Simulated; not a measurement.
System: S vacancy in BaS (Fm-3m) (charge state +2). The step: one S atom jumps into the vacancy from a nearby S site; the atom moves 4.35 Å along (0.00, 0.48, 0.48) of the unit cell; the moving atom starts with neighbours 2 Ba at 3.16, 2 Ba at 3.22, 2 Ba at 3.28 Å and ends with 2 Ba at 3.16, 2 Ba at 3.22, 2 Ba at 3.28 Å. DFT values are from the program (plane-wave PAW, 420 eV unless said) in a cell of 64 host sites, spin-restricted, static, with no finite-size correction. The charge state is imposed; whether it is stable for some Fermi level was not computed. Forms of the defect that were not tried may lie lower. For the PBE band: the saddle point's order was not checked, and it lies on a symmetry element of the cell, where a band can be held.

```csv
Level,Forward barrier (eV),Cost of the band or of the saddle's single point
"CHGNet universal potential (has no charge state), its own band",1.31,-
"PBE, the Γ point alone, band relaxed",1.14,about 60 core-minutes (a rough figure)
"PBE, a 2×2×2 k-point mesh shifted by half a step, same geometries",1.42,roughly 7 core-minutes
```

The program is a quantum-chemistry and plane-wave code.
